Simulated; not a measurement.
Cl on the 1x1 (001) (indexed on the two-atom tetragonal cell) surface of TiAl (cut with top plane Ti), one in a 2x2 cell: adsorption energies (eV for each) against ½ Cl2(g) (plane waves, PAW). Structures relaxed with PBE; the other functionals are single points on them, with slab and gas at the same level. No dispersion, zero-point or thermal terms. Rows are starts at which the adsorbate stayed.

Slab: 21 atoms, 7.9 Å thick at the start under the adsorbate (thin: gaps and levels are the slab's own); k 5x5x1, smearing 0.1 eV, dipole-corrected; 8 atoms held, the rest relaxed; each run with such symmetry as its start has; no spin, no spin-orbit, no U, no dispersion correction.

```json
[
 {"site": "top Ti", "PBE": "-2.92", "RPBE": "-2.81", "r2SCAN": "-3.21"},
 {"site": "hollow Ti-Ti-Ti-Ti over Al at depth 1.9 Å", "PBE": "-3.70", "RPBE": "-3.47", "r2SCAN": "-4.16"},
 {"site": "bridge Ti-Ti (span 2.8 Å)", "PBE": "-3.35", "RPBE": "-3.17", "r2SCAN": "-3.73"}
]
```

RPBE moves the energies by 0.18 eV on average against PBE and puts 'hollow Ti-Ti-Ti-Ti over Al at depth 1.9 Å' lowest, as PBE does. r2SCAN moves the energies by -0.37 eV on average against PBE and puts 'hollow Ti-Ti-Ti-Ti over Al at depth 1.9 Å' lowest, as PBE does.

The program is a code for electronic structure.
